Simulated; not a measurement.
System: spinel CdAl2O4. Method: rVV10 (PAW).

Run with plane-wave cutoff 500 eV, 8×8×8 k mesh, Fermi–Dirac smearing 0.05 eV, scalar-relativistic PAW data made under PBE.

Cell (relaxed at this level):

```cif
data_Al16Cd8O32
_chemical_formula_sum 'Al16 Cd8 O32'
_space_group_name_H-M_alt 'Fd-3m :1'
_space_group_IT_number 227
_space_group_name_Hall 'F 4d 2 3 -1d'
_cell_length_a 8.48124
_cell_length_b 8.48124
_cell_length_c 8.48124
_cell_angle_alpha 90.000
_cell_angle_beta 90.000
_cell_angle_gamma 90.000
loop_
_atom_site_label
_atom_site_type_symbol
_atom_site_symmetry_multiplicity
_atom_site_Wyckoff_symbol
_atom_site_fract_x
_atom_site_fract_y
_atom_site_fract_z
_atom_site_occupancy
Al1 Al 16 c 0.12500 0.12500 0.12500 1
Cd1 Cd 8 b 0.50000 0.50000 0.50000 1
O1 O 32 e 0.35469 0.35469 0.35469 1
```
(The calculation used a cell of 14 atoms; values per cell refer to that cell.)

### Question
Give the computed band gap.

### Answer

* **band gap**: 2.57 eV (on the SCF k mesh)

Spin–orbit coupling is not included.

The computed numbers hold no vibrational or temperature effects.

It cost roughly 90 core-seconds of CPU time.
